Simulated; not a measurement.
# Cs2AgBiBr6: energy against volume

Cs2AgBiBr6 (Fm-3m, 35.005 Å³/atom and stress up to 0.01 GPa in the relaxed cell, cube axes along x, y and z) under an equal strain ε along all three axes. PBEsol in a plane-wave DFT program (PAW, default set), 420 eV, 5×5×5 Γ-centred mesh, Fermi-Dirac smearing 0.05 eV; ions are relaxed, or left where forces stay under 0.02 eV/Å, within the symmetry of each cell.

Here V stands for volume and E for E less E0.

| volume (Å³/atom) | E less E0 (meV/atom) | pressure (GPa) |
|---|---|---|
| 32.695 | 14.67 | 2.20 |
| 33.453 | 6.28 | 1.37 |
| 34.223 | 1.50 | 0.64 |
| 35.005 | 0.00 | 0.00 |
| 35.798 | 1.44 | -0.57 |
| 36.604 | 5.54 | -1.05 |
| 37.421 | 12.00 | -1.47 |
| 38.250 | ? | ? |

The 7 complete rows are fitted with the third-order Birch-Murnaghan form, a cubic in V^(-2/3), E against V. With u = V^(-2/3) - 0.0935, the rows have u = 0.0043016, 0.0028186, 0.0013683, -0.0000499, -0.0014351, -0.0027916, -0.0041167. Least squares gives E = 0.001 + 58.4·u + 750150·u² + 6767083·u³. Residuals (row less fit): -0.001, 0.003, -0.003, 0.000, -0.002, 0.003, -0.001; standard error 0.004 (degrees of freedom: 3). Its minimum lies at u = -0.0000389, so V0 = (0.0934611)^(-3/2) = 35.00. There d²E/du² = 1499000 and d³E/du³ = 4.060e7, so B0 = (4/9) × 35.00^(-7/3) × 1499000 × 0.160218 = 26.6 GPa (the last factor turns the table's units into GPa).

**Question.** Estimate the missing E (V = 38.250); what did the run itself give?

**Answer.** u = -0.0054129, so E = 0.001 + 58.4 × (-0.0054129) + 750150 × (-0.0054129)² + 6767083 × (-0.0054129)³ = 20.591 meV/atom. The calculation gives 20.57 meV/atom, 0.021 meV/atom below the prediction (0.1 % of the range of E in the table). The row lies outside the fitted rows, so this is an extrapolation. The scatter of the fitted rows lies at the last printed digit.

The primitive cell can neither tilt nor turn polar against its symmetry, as such crystals can under strain. The start is a measured cell from the literature; how it stands against other phases or cation orders wasn't checked. Spin-orbit coupling is left out, which can shift these values for the heavy elements here. Other structures, which can take over under pressure, weren't tried. The same form fitted to the pressure column gives B0' = 5.7. Rows are the converged runs of the series near zero and its far end; series whose fitted rows scatter by over a few per cent of the range, as at a crossing or softening among them, aren't shown in this form.
